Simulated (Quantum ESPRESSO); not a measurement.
Convergence test for MgZn5 (P-62m, 6 atoms in the cell)

```
CELL_PARAMETERS angstrom
      4.83312     0.00000     0.00000
     -2.41656     4.18561     0.00000
      0.00000     0.00000     4.41939
ATOMIC_POSITIONS crystal
  Mg 0.00000 0.00000 0.00000
  Zn 0.00000 0.36336 0.50000
  Zn 0.36336 0.00000 0.50000
  Zn 0.63664 0.63664 0.50000
  Zn 0.66667 0.33333 0.00000
  Zn 0.33333 0.66667 0.00000
```

Level of theory: PBEsol, GBRV 1.5 ultrasoft (PBESOL) pseudopotentials (plane waves; Quantum ESPRESSO 7.5).

The starting cell comes from a database of computed structures (which also holds hypothetical and non-ambient phases and stackings), without a prior relaxation at this level. Its lattice was rescaled by a random factor within 2.5 % of one. Without a gap this mesh is coarse (it stands for a supercell whose shortest vector is 18 Å).

Held fixed: occupations = smearing; smearing = methfessel-paxton; degauss = 0.0099958 Ry; potentials = {Mg: mg_pbesol_v1.4.uspp.F.UPF, Zn: zn_pbesol_v1.uspp.F.UPF}; K_POINTS = automatic 5 5 4 0 0 0; conv_thr = 1e-11 Ry; mixing_beta = 0.4. Moved along with it: ecutrho, kept at 5 times ecutwfc. That is low for ultrasoft potentials, so the slow tail above 40 Ry may come from the density cutoff rather than from the wavefunctions.

ΔF is the free energy per atom less that of the last row (100 Ry).

```csv
ecutwfc,ΔF (meV/atom),pressure (GPa),largest force (eV/Å),plane waves,iterations
20 Ry,26568.7,-1274.04,0.897,936,12
25 Ry,4787.5,-306.25,0.096,1310,11
30 Ry,698.5,-63.13,0.037,1688,12
35 Ry,80.5,-7.28,0.045,2152,12
40 Ry,39.8,0.01,0.046,2603,12
45 Ry,[?],-0.68,0.045,3089,12
50 Ry,23.1,-0.69,0.045,3666,12
57 Ry,[?],-0.04,0.046,4413,12
65 Ry,15.1,-0.22,0.046,5398,12
75 Ry,6.7,-0.45,0.046,6636,13
88 Ry,1.07,-0.03,0.046,8456,12
100 Ry,0.00,-0.12,0.046,10233,12
```

Task: Fill in the missing entries.

Result: 
- 45 Ry, ΔF (meV/atom): 34.9
- 57 Ry, ΔF (meV/atom): 16.5
